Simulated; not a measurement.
## ZrS2, pressure series

The parent structure is ZrS₂ in a hypothetical fluorite structure (space group Fm-3m, No. 225). Real ZrS₂ at ambient conditions is a layered semiconductor of the CdI₂ type; the gaps below do not describe it.

```
CELL_PARAMETERS angstrom
      0.00000     3.09430     3.09430
      3.09430     0.00000     3.09430
      3.09430     3.09430     0.00000
ATOMIC_POSITIONS crystal
  Zr 0.00000 0.00000 0.00000
  S  0.25000 0.25000 0.25000
  S  0.75000 0.75000 0.75000
```

Cell and atoms are relaxed at each pressure.

Levels (PAW): PBEsol (420 eV, without spin-orbit coupling); r2SCAN (500 eV, scalar-relativistic without spin-orbit coupling); PBEsol+SOC (420 eV, with spin-orbit coupling).

Band gaps by level, all at the geometries relaxed with PBEsol:

| case | PBEsol | r2SCAN | PBEsol+SOC |
|---|---|---|---|
| base | zero | under 0.05 eV | zero |
| P = −2 GPa | zero | 0.09 eV | zero |
| P = 3 GPa | zero | zero | zero |
| P = 7 GPa | zero | zero | zero |
| P = 30 GPa | zero | zero | zero |
| P = 50 GPa | zero | zero | zero |
| P = 75 GPa | zero | zero | zero |
| P = 100 GPa | zero | zero | zero |

Higher levels are single points at the geometry relaxed with the first level. Differences between runs with and without spin-orbit coupling are approximate. Each relaxation kept the symmetry of its starting cell; stability was not tested. Whether a small gap is open or closed can change with the level of theory.
